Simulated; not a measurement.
Start from Cs2AgBiBr6 (space group Fm-3m, No. 225).

```
Cs2AgBiBr6
1.0
    0.00000     5.73955     5.73955
    5.73955     0.00000     5.73955
    5.73955     5.73955     0.00000
Bi Ag Cs Br
1 1 2 6
Direct
  0.00000   0.00000   0.00000
  0.50000   0.50000   0.50000
  0.25000   0.25000   0.25000
  0.75000   0.75000   0.75000
  0.25134   0.74866   0.25134
  0.25134   0.74866   0.74866
  0.74866   0.25134   0.74866
  0.74866   0.25134   0.25134
  0.25134   0.25134   0.74866
  0.74866   0.74866   0.25134
```

Cartesian axes are those of the cell as printed.

The values are results of PBE, PAW, 420 eV (no SOC), not measurements.

Base values:

| Quantity | Value |
|---|---|
| Shortest interatomic distance | 2.854 Å |

Modification: biaxial strain +3.00 %, plane normal [001], relaxed out of plane (Cartesian); in-plane vectors clamped, the third vector and the atoms free.

Problem. What happens to the in-plane stress, out-of-plane strain, energy relative to the base and shortest interatomic distance?

Solution. The mean in-plane stress (compression positive) amounts to -0.7 GPa; the out-of-plane strain is -2.48 %; the energy grows by 5.5 meV/atom; the shortest interatomic distance drops by 0.1408 Å (2.854 Å → 2.714 Å).

Whether these cells are dynamically stable was not tested.
